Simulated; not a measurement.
## Response to strain in CsCaBr3

Consider CsCaBr₃ in the cubic perovskite structure (space group Pm-3m, No. 221; a cell from a computed database, its experimental status unchecked).

```
CsCaBr3
1.0
    5.64020     0.00000     0.00000
    0.00000     5.64020     0.00000
    0.00000     0.00000     5.64020
Cs Ca Br
1 1 3
Cartesian
  0.00000   0.00000   0.00000
  2.82010   2.82010   2.82010
  2.82010   0.00000   2.82010
  0.00000   2.82010   2.82010
  2.82010   2.82010   0.00000
```

Cartesian axes are those of the cell as printed.

Strains are applied to the cell and any free atomic positions relax; under biaxial strain the out-of-plane vector relaxes too.

Method: PBEsol (plane waves to 420 eV, PAW, without spin-orbit coupling).

Notes on the quantities. pressure: mean of the normal stresses, compression positive.

```tsv
variant	pressure	gap character	electron mass
base	0.00 GPa	indirect, R → Γ	0.32 mₑ (at Γ)
biaxial strain −3.30 %, plane normal [001], relaxed out of plane	1.51 GPa	indirect, A → Γ	0.29 mₑ out of plane, 0.33 mₑ in plane (at Γ)
biaxial strain +2.69 %, plane normal [001], relaxed out of plane	___	indirect, A → Γ	___
isotropic strain −3.09 %	2.62 GPa	indirect, R → Γ	0.41, 0.41, 2.4 mₑ (at Γ)
isotropic strain −1.24 %	0.91 GPa	indirect, R → Γ	0.32 mₑ (at Γ)
```

Problem. What belongs in the blanks?

Solution. 
- biaxial strain +2.69 %, plane normal [001], relaxed out of plane, pressure: -0.84 GPa
- biaxial strain +2.69 %, plane normal [001], relaxed out of plane, electron mass: 0.35 mₑ out of plane, 0.32 mₑ in plane (at Γ)

Masses are band curvatures over ±0.01 Å⁻¹ around the edge. No phonon test of stability was made. Many cubic perovskites are stable only at high temperature; tilts and polar distortions were not tested. k-point labels follow each cell's own Brillouin zone.

The program is a first-principles code.
